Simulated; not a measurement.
A calculation on PbS (Cmcm, No. 63, 4 atoms in the cell; start mp-1018115; not the rock-salt phase that PbS takes at ambient pressure) returned cohesive energy 3.74 eV/atom, band gap 1.33 eV.

Problem. Which level of theory produced these numbers?
A. r²SCAN+rVV10
B. LDA
C. r²SCAN
D. PBEsol

Solution. A, r²SCAN+rVV10

The others give: r²SCAN 3.53 eV/atom, 1.37 eV; LDA 4.34 eV/atom, 0.86 eV; PBEsol 3.88 eV/atom, 0.97 eV.

Unless a cell is named, each level is at its own relaxed cell (LDA 24.25, PBEsol 25.14, r²SCAN 26.69, r²SCAN+rVV10 25.80 Å³/atom).

Levels without +SOC have no spin–orbit coupling; where heavier elements are present it shifts gaps, mostly down, and can invert bands. Density-functional gaps are differences of (generalised) Kohn–Sham levels.

Caveats: the relaxation could not lower the start's symmetry, so the cell can be a saddle point above a distorted one (r²SCAN, LDA, PBEsol, r²SCAN+rVV10). The program's density-functional and Hartree–Fock values are scalar-relativistic unless marked +SOC, with PAW data made under PBE.

A start named mp-… is a Materials Project structure, which need not be a measured phase.
